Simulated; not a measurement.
```yaml
crystal:
  lattice:
    - [3.58019, 0.00000, 0.00000]
    - [-1.79010, 3.08266, 0.00000]
    - [0.00000, 0.00000, 4.38228]
  atoms:
    - { symbol: Pt, position: [0.00000, 0.00000, 0.00000] }
    - { symbol: S, position: [0.66627, 0.33255, 0.27027] }
    - { symbol: S, position: [0.33373, 0.66745, 0.72973] }
```

No spin polarisation.

Calculations: PBEsol-D3(BJ) (plane waves to 420 eV, PAW, without spin-orbit coupling). Settings: 19×19×13 k-points, 0.1 eV Fermi–Dirac smearing.

### Question
Predict the band gap, space group and pressure.

### Answer
- Band gap = zero
- Space group = C2/m (No. 12)
- Pressure (mean of the normal stresses, compression positive) = -0.7 GPa

The cells carry an imposed strain or load. Whether these cells are dynamically stable was not tested. The final runs are not spin-polarised. The cell was made from PtS₂ in the CdI2 type structure (space group P-3m1, No. 164; layered) by this change: uniaxial strain ε_xx = +0.58 %. Real PtS₂ is a semiconductor. PBEsol-D3(BJ) relaxes the unstrained crystal to layers much closer together than measured, and the zero gap belongs to this collapsed cell, not to the real material.

The program is a first-principles code.
